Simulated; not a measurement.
An input (PBEsol (PAW, spin-orbit coupling left out)):

Input:
```yaml
crystal:
  lattice:
    - [3.7821644517, 0, 0.0253405018]
    - [-1.8910822259, 3.2754504965, -0.0126702509]
    - [0.0415912876, 0, 6.2076548716]
  atoms:
    - { symbol: Zn, position: [0.3333333333, 0.6666666667, 0.0004206377] }
    - { symbol: Zn, position: [0.6666666667, 0.3333333333, 0.5004206377] }
    - { symbol: S, position: [0.3333333333, 0.6666666667, 0.3745793623] }
    - { symbol: S, position: [0.6666666667, 0.3333333333, 0.8745793623] }
basis: { ecutwfc: 420, ecutrho_ratio: 4, xc_grid: 2, fft_grid_basis: typed }
kpoints: { mp_grid: { grid: [10, 10, 6] } }
hamiltonian:
  xc: pbesol
  dispersion: none
  pseudopotentials: { kind: paw }
scf: { occupations: { method: fermi_dirac, width: 0.05 }, convergence: { dr2_threshold: 0.0000000004 } }
relax: { f_tol: 0.005, max_steps: 50 }
output: { forces: true, stress: true }
checkpoint: { write: state.ck, write_every: 1000 }
```

Which symmetry and how many k-points will the program report, and about how many plane waves at Γ?

Space group Cc (ITA 9) with 2 operations, k-points 172 of 600, and 1511 plane waves at Γ.

The cells carry an imposed strain or load. No phonon test of stability was made. The cell was made from ZnS in the wurtzite structure (space group P6_3mc, No. 186) by this change: tensor shear ε_xz = +0.67 %.
